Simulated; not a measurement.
Defect: Nb vacancy in NbIr3 (Pm-3m), neutral cell. The step: one Ir neighbour of the other sublattice jumps into the vacancy and becomes an antisite; the atom moves 2.62 Å along (0.47, 0.47, 0.00) of the unit cell; from a vacant Nb site with 12 nearest neighbours to a vacant Ir site with 12 nearest neighbours, Ir on the Nb site 2.77 Å away; the moving atom starts with neighbours 4 Ir at 2.76, 4 Ir at 2.78; 2 Nb at 2.77, Nb at 2.79 Å and ends with 4 Ir at 2.69, 2 Ir at 2.75, 4 Ir at 2.82, Ir at 2.92 Å. DFT values are from the program (plane-wave PAW, 420 eV unless said) in a cell of 32 host sites, spin-restricted, static, with no finite-size correction. Forms of the defect that were not tried may lie lower. For the PBE band: the saddle point's order was not checked, and it lies on a symmetry element of the cell, where a band can be held.

```tsv
Level	Forward barrier (eV)	Cost of the band or of the saddle's single point
CHGNet universal potential (has no charge state), its own band	1.03	-
PBE, a 2×2×2 k-point mesh shifted by half a step, band relaxed	3.08	roughly 19 core-minutes
PBE, a 4×4×4 k-point mesh shifted by half a step, same geometries	3.18	around 7 core-minutes (rough)
r2SCAN at 500 eV, a 2×2×2 k-point mesh shifted by half a step, same geometries	3.20	roughly 2.8 core-minutes
```

The program is a code for electronic structure.
